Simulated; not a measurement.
A structure of (Ga,Ir)2O3 alloy cell GaIr3O6 (corundum start) off equilibrium:

```yaml
crystal:
  lattice:
    - [2.66065, -4.60838, 0.00000]
    - [2.65208, 1.53118, 4.43837]
    - [-5.31427, -3.06820, 4.44554]
  atoms:
    - { symbol: Ir, position: [0.00651, 0.31592, 0.14702] }
    - { symbol: Ir, position: [0.49462, 0.80092, 0.65865] }
    - { symbol: Ga, position: [0.99582, 0.71465, 0.85451] }
    - { symbol: Ir, position: [0.50196, 0.18846, 0.34795] }
    - { symbol: Ir, position: [0.00651, 0.68408, 0.35298] }
    - { symbol: Ir, position: [0.49462, 0.19908, 0.84135] }
    - { symbol: Ga, position: [0.99582, 0.28535, 0.64549] }
    - { symbol: Ir, position: [0.50196, 0.81154, 0.15205] }
    - { symbol: O, position: [0.84848, 0.32763, 0.41254] }
    - { symbol: O, position: [0.32871, 0.84797, 0.91064] }
    - { symbol: O, position: [0.15073, 0.64417, 0.60313] }
    - { symbol: O, position: [0.66022, 0.17790, 0.08785] }
    - { symbol: O, position: [0.81870, 0.00000, 0.75000] }
    - { symbol: O, position: [0.33112, 0.50000, 0.25000] }
    - { symbol: O, position: [0.17769, 0.00000, 0.25000] }
    - { symbol: O, position: [0.69837, 0.50000, 0.75000] }
    - { symbol: O, position: [0.32871, 0.15203, 0.58936] }
    - { symbol: O, position: [0.84848, 0.67237, 0.08746] }
    - { symbol: O, position: [0.66022, 0.82210, 0.41215] }
    - { symbol: O, position: [0.15073, 0.35583, 0.89687] }
```

The numbers are results of PBE (plane waves to 420 eV, PAW), not measurements. Spin–orbit coupling is left out. Its k-point mesh 5×4×3, Fermi–Dirac width 0.01 eV.

**Question.** What forces act on the atoms (eV/Å, in the order given), and what is the pressure?

**Answer.** 
```tsv
atom	Fx	Fy	Fz
Ir1	0.189	0.321	-2.144
Ir2	-0.333	-0.151	-2.516
Ga3	0.049	0.062	-0.214
Ir4	0.264	0.141	1.901
Ir5	-0.372	-0.003	2.144
Ir6	0.297	0.213	2.516
Ga7	-0.078	-0.011	0.214
Ir8	-0.254	-0.158	-1.901
O9	0.882	0.033	0.017
O10	1.058	-0.139	0.028
O11	-0.189	0.048	0.076
O12	-0.950	-0.159	-0.437
O13	-0.290	0.502	0.000
O14	-0.650	1.126	0.000
O15	0.599	-1.037	0.000
O16	-0.008	0.014	0.000
O17	-0.408	-0.986	-0.028
O18	-0.469	-0.747	-0.017
O19	0.613	0.743	0.437
O20	0.053	0.188	-0.076
```

Pressure: 2.69 GPa.
